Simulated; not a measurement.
**A computed series for Li2O: point defects**

Base system: an 18-atom supercell of Li2O in the anti-fluorite structure (space group Fm-3m, No. 225; a = 4.626 Å) at its relaxed geometry.

One neutral defect a cell, atoms relaxed at fixed cell.

The values are results of PBE (PAW, without spin-orbit coupling), not measurements.

```tsv
case	total moment of the cell	largest displacement of a host atom from its site in the perfect cell	gap of the supercell	pressure
perfect supercell	–	–	4.98 eV	0.0 GPa
Li interstitial (started 2.00 Å from the nearest host atom), symmetric start	1.0 μB	0.24 Å	0.08 eV	6.2 GPa
Li vacancy	1.0 μB	0.27 Å	zero	-0.2 GPa
S on a O site, symmetric start	0.0 μB	0.19 Å	4.18 eV	11.0 GPa
```

Other magnetic orders, which the real material may have, were not ruled out. In so small a cell the defect repeats every few ångströms: this is an ordered compound, not a dilute defect. The mesh was chosen for an insulator and is coarse for the gapless case. Defects with a symmetric start kept the site's symmetry and may sit on a saddle; the others started slightly shaken. Starting moments died away, wholly or in part, for Li interstitial (started 2.00 Å from the nearest host atom) and S on a O site; another magnetic solution may exist. Where the two band edges lie in opposite spin channels, the gap is a spin-flip gap.
